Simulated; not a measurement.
**Element substitutions in Sr**

Start from Sr in the hcp (Mg type) structure (space group P6_3/mmc, No. 194).

```
CELL_PARAMETERS angstrom
      4.18980     0.00000     0.00000
     -2.09490     3.62847     0.00000
      0.00000     0.00000     6.88573
ATOMIC_POSITIONS crystal
  Sr 0.33333 0.66667 0.25000
  Sr 0.66667 0.33333 0.75000
```

Each row replaces one element on all its sites; cell and atoms are relaxed.

Calculations: PBEsol (PAW; 420 eV plane waves; no spin-orbit coupling).

```csv
case,lattice parameter a,c/a ratio
base,7.918 bohr,1.643
Sr → Y,6.802 bohr,1.552
Sr → Mg,…,…
Sr → Be,4.265 bohr,1.574
```

Question: Some entries are withheld; estimate them.

Answer: 
- Sr → Mg, lattice parameter a: 5.984 bohr
- Sr → Mg, c/a ratio: 1.639

Stability against distortions was not tested. All final runs are without spin polarisation. This is not the structure that Sr has at room temperature and ambient pressure.
